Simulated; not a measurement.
A geometry from early in the relaxation of a constructed model of the (100) surface of fcc Ag, a pseudomorphic layer of Mg in the host's stacking (bottom of the slab: a bare face, its two planes held).

```
CELL_PARAMETERS angstrom
      2.93338     0.00000     0.00000
      0.00000     2.93338     0.00000
      0.00000     0.00000    29.00000
ATOMIC_POSITIONS crystal
  Ag 0.50000 0.50000 0.28430
  Ag 0.00000 0.00000 0.35582
  Ag 0.50000 0.50000 0.42735
  Ag 0.00000 0.00000 0.49887
  Ag 0.50000 0.50000 0.57040
  Ag 0.00000 0.00000 0.64192
  Mg 0.50000 0.50000 0.71570
```

Slab: 7 atoms, 12.5 Å thick at the start; k 13x13x1, smearing 0.1 eV, dipole-corrected; one frame; symmetry of the start imposed; no spin, no spin-orbit, no U.

**Question.** Which of the free atoms feel forces over three tenths of the largest in PBE, and what are they? Held atoms (counted from 1): 1, 2.

**Answer.** 

| atom | Fx (eV/Å) | Fy | Fz |
|---|---|---|---|
| Ag6 | 0.00 | 0.00 | 0.22 |
| Mg7 | 0.00 | 0.00 | -0.20 |
